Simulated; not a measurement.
Point defects in Si

Consider an 8-atom supercell of Si in the diamond structure (space group Fd-3m, No. 227; a = 5.4336 Å) at its relaxed geometry.

One neutral defect a cell, atoms relaxed at fixed cell.

Level of theory: Kohn–Sham DFT with the PBEsol functional, run with PAW and 420 eV plane waves, no spin-orbit coupling, earlier PAW set.

| change | largest displacement of a host atom from its site in the perfect cell | pressure |
|---|---|---|
| perfect supercell | – | 0.0 GPa |
| Mo on a Si site | 0.05 Å | 2.4 GPa |
| Si vacancy, symmetric start | 0.05 Å | -4.6 GPa |
| Si interstitial (started 2.35 Å from the nearest host atom) | ? | ? |
| H interstitial (started 2.35 Å from the nearest host atom) | 0.05 Å | 0.7 GPa |
| H interstitial (started 2.22 Å from the nearest host atom) | 0.11 Å | 0.8 GPa |

Task: Complete the table.

Result: 
- Si interstitial (started 2.35 Å from the nearest host atom), largest displacement of a host atom from its site in the perfect cell: 0.06 Å
- Si interstitial (started 2.35 Å from the nearest host atom), pressure: 6.0 GPa

Other magnetic orders, which the real material may have, were not ruled out. In so small a cell the defect repeats every few ångströms: this is an ordered compound, not a dilute defect. A case with no gap was solved on a k-mesh chosen for an insulator, which is coarse for it. Defects with a symmetric start kept the site's symmetry and may sit on a saddle; the others started slightly shaken. Seeded moments were not kept for Si vacancy, H interstitial (started 2.35 Å from the nearest host atom) and H interstitial (started 2.22 Å from the nearest host atom).
